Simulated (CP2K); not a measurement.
## Relaxation of the atoms of HfBr3 (P6_3/mmc, 8 atoms in the cell) at several settings

```xyz
8
Lattice="9.9870 0.0000 0.0000 -4.9935 8.6490 0.0000 0.0000 0.0000 3.3881" Properties=species:S:1:pos:R:3 pbc="T T T"
Hf     4.9935     2.8830     0.8470
Hf     0.0000     5.7660     2.5411
Br     3.2154     1.8564     2.5411
Br     1.7782     6.7927     0.8470
Br     0.0000     3.7128     0.8470
Br     4.9935     4.9363     2.5411
Br     6.7717     1.8564     2.5411
Br    -1.7782     6.7927     0.8470
```

Base: PBEsol, GPW, TZVP-MOLOPT-SR-GTH basis, GTH-PBE potentials (GTH_POTENTIALS) (CP2K 2026.2). Its settings: CUTOFF = 500 Ry; REL_CUTOFF = 60 Ry; SMEAR/METHOD = MARZARI_VANDERBILT; SIGMA = 0.1 eV; KPOINTS/SCHEME = MONKHORST-PACK 2 2 5; GAMMA_CENTERED = T; XC_FUNCTIONAL = PBE:PBESOL; Hf/BASIS_SET = TZVP-MOLOPT-SR-GTH-q12; Hf/POTENTIAL = GTH-PBE-q12; Br/BASIS_SET = TZVP-MOLOPT-SR-GTH-q7; Br/POTENTIAL = GTH-PBE-q7; METHOD = GPW; EPS_DEFAULT = 1e-10; NGRIDS = 5; SCF_GUESS = ATOMIC; EPS_SCF = 1e-07; MAX_SCF = 100; ADDED_MOS = 11; MIXING/METHOD = BROYDEN_MIXING; MIXING/ALPHA = 0.2. Starting volume 36.58 Å³ per atom.

Each line gives the change from the base single point and the result:

- atoms moved at random; EXTRAPOLATION: default → USE_GUESS; MAX_FORCE: default → 0.0019; RMS_FORCE: default → 0.0013: pressure -0.28 GPa; largest force (vector length) 0.003 eV/Å; relaxation steps 15; free energy against the base single point -0.4 meV/atom.
- atoms moved at random; EXTRAPOLATION: default → USE_GUESS; MAX_FORCE: default → 9.7e-05; RMS_FORCE: default → 6.5e-05: pressure -0.28 GPa; largest force (vector length) 0.003 eV/Å; relaxation steps 15; free energy against the base single point -0.4 meV/atom.
- atoms moved at random; EPS_SCF: 1e-07 → 0.001; EXTRAPOLATION: default → USE_GUESS; MAX_FORCE: default → 0.00058; RMS_FORCE: default → 0.00039: pressure -0.29 GPa; largest force (vector length) 0.003 eV/Å; relaxation steps 15; free energy against the base single point 8.2 meV/atom.

The starting cell comes from a database of computed structures (which also holds hypothetical and non-ambient phases and stackings), without a prior relaxation at this level. Values carry the incompleteness of an atom-centred basis. The potentials were made for another functional than the one used. Without a gap this mesh is coarse (it stands for a supercell whose shortest vector is 17 Å).
